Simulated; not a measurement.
# A computed series for CdS: thickness series

Consider CdS in the zinc blende structure (space group F-43m, No. 216).

```yaml
crystal:
  lattice:
    - [0.00000, 2.96355, 2.96355]
    - [2.96355, 0.00000, 2.96355]
    - [2.96355, 2.96355, 0.00000]
  atoms:
    - { symbol: S, position: [0.75000, 0.75000, 0.75000] }
    - { symbol: Cd, position: [0.00000, 0.00000, 0.00000] }
```

Cartesian axes are those of the cell as printed.

Free-standing slabs (2 atom(s) a layer) normal to [110] with 15 Å of vacuum; in-plane cell held at bulk.

Levels (PAW, earlier PAW set): PBE (420 eV, no spin-orbit coupling); r2SCAN (500 eV, no SOC).

The base cell above is that of PBE; each level relaxes its own structures.

```csv
case,"band gap, PBE","band gap, r2SCAN"
1 layer,1.97 eV,2.41 eV
2 layers,2.09 eV,2.47 eV
3 layers,1.75 eV,2.16 eV
4 layers,1.66 eV,2.09 eV
5 layers,1.55 eV,1.98 eV
6 layers,1.48 eV,1.92 eV
7 layers,1.42 eV,1.86 eV
```

PBE lies below r2SCAN in every row, by 0.38 eV to 0.44 eV. They put the cases in the same order.

Whether these cells are dynamically stable was not tested.
